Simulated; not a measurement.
GaN: energy against volume

GaN (zinc blende, F-43m, 11.376 Å³/atom at rest, cube axes along x, y and z) under an equal strain ε along all three axes. PBEsol in a plane-wave DFT program (PAW, default set), 420 eV, 13×13×13 Γ-centred mesh, Fermi-Dirac smearing 0.05 eV; ions are relaxed within the symmetry of each cell.

Here V stands for volume and E for E less E0.

| volume (Å³/atom) | E less E0 (meV/atom) | pressure (GPa) |
|---|---|---|
| 10.383 | ? | ? |
| 10.707 | 25.81 | 13.03 |
| 10.872 | 14.27 | 9.43 |
| 11.038 | 6.24 | 6.07 |
| 11.206 | 1.54 | 2.93 |
| 11.376 | 0.00 | 0.00 |
| 11.548 | 1.48 | -2.72 |
| 11.721 | 5.81 | -5.26 |
| 11.896 | 12.84 | -7.62 |
| 12.072 | 22.49 | -9.81 |

Task: Using the third-order Birch-Murnaghan form, a cubic in V^(-2/3), estimate the missing E at V = 10.383 from the other rows, showing the fit.

Result: With u = V^(-2/3) - 0.198, the rows have u = 0.007852, 0.005764, 0.003716, 0.001695, -0.000300, -0.002268, -0.004199, -0.006104, -0.007974. Least squares gives E = 0.031 + 237.76·u + 385363·u² + 315234·u³. Residuals (row less fit): 0.000, 0.005, -0.012, -0.003, 0.006, 0.010, 0.006, -0.026, 0.012; standard error 0.015 (degrees of freedom: 5). Its minimum lies at u = -0.000309, so V0 = (0.197691)^(-3/2) = 11.38. There d²E/du² = 770100 and d³E/du³ = 1891000, so B0 = (4/9) × 11.38^(-7/3) × 770100 × 0.160218 = 188 GPa (the last factor turns the table's units into GPa). At the withheld row, u = 0.012112, so E = 0.031 + 237.76 × 0.012112 + 385363 × 0.012112² + 315234 × 0.012112³ = 60.004 meV/atom. The calculation gives 60.07 meV/atom, 0.066 meV/atom above the prediction (0.1 % of the range of E in the table). The row lies outside the fitted rows, so this is an extrapolation. From the scatter of the fitted rows alone, a prediction at this place has a standard error of 0.073 meV/atom, so the miss is 0.9 times that.

Other structures, which can take over under pressure, weren't tried. GaN is here a metastable form; wurtzite is the usual one. Rows are the converged runs of the series near zero and its far end; series whose fitted rows scatter by over a few per cent of the range, as at a crossing or softening among them, aren't shown in this form.
